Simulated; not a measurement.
A computed series for ZnS: point defects

Take a 24-atom supercell of ZnS in the zinc blende structure (space group F-43m, No. 216) at its relaxed geometry as the base.

```
CELL_PARAMETERS angstrom
      0.00000     5.35666     5.35666
      5.35666    -5.35666     5.35666
      5.35666     5.35666     0.00000
ATOMIC_POSITIONS crystal
  S  0.50000 0.25000 0.50000
  S  0.50000 0.25000 0.00000
  S  0.66667 0.58333 0.66667
  S  0.66667 0.58333 0.16667
  S  0.83333 0.91667 0.83333
  S  0.83333 0.91667 0.33333
  S  0.00000 0.25000 0.50000
  S  0.00000 0.25000 0.00000
  S  0.16667 0.58333 0.66667
  S  0.16667 0.58333 0.16667
  S  0.33333 0.91667 0.83333
  S  0.33333 0.91667 0.33333
  Zn 0.00000 0.00000 0.00000
  Zn 0.00000 0.00000 0.50000
  Zn 0.16667 0.33333 0.16667
  Zn 0.16667 0.33333 0.66667
  Zn 0.33333 0.66667 0.33333
  Zn 0.33333 0.66667 0.83333
  Zn 0.50000 0.00000 0.00000
  Zn 0.50000 0.00000 0.50000
  Zn 0.66667 0.33333 0.16667
  Zn 0.66667 0.33333 0.66667
  Zn 0.83333 0.66667 0.33333
  Zn 0.83333 0.66667 0.83333
```

One neutral defect a cell, atoms relaxed at fixed cell.

Computed with PBEsol, PAW, 420 eV (without spin-orbit coupling).

| change | total moment of the cell | largest displacement of a host atom from its site in the perfect cell | gap of the supercell | pressure |
|---|---|---|---|---|
| perfect supercell | – | – | 2.09 eV | 0.0 GPa |
| Cd on a Zn site, symmetric start | 0.0 μB | 0.18 Å | 2.02 eV | 1.7 GPa |
| H interstitial (started 2.32 Å from the nearest host atom) | 1.0 μB | 0.03 Å | 0.49 eV | 0.4 GPa |
| S on a Zn site (antisite) | 0.0 μB | 0.19 Å | 1.19 eV | 1.3 GPa |

In so small a cell the defect repeats every few ångströms: this is an ordered compound, not a dilute defect. Defects with a symmetric start kept the site's symmetry and may sit on a saddle; the others started slightly shaken. Cd on a Zn site and S on a Zn site (antisite) ended without a moment; for Cd, which has the same valence as Zn, this is the expected closed shell. Only with the H interstitial does the gap join edges of opposite spin (a spin-flip gap).
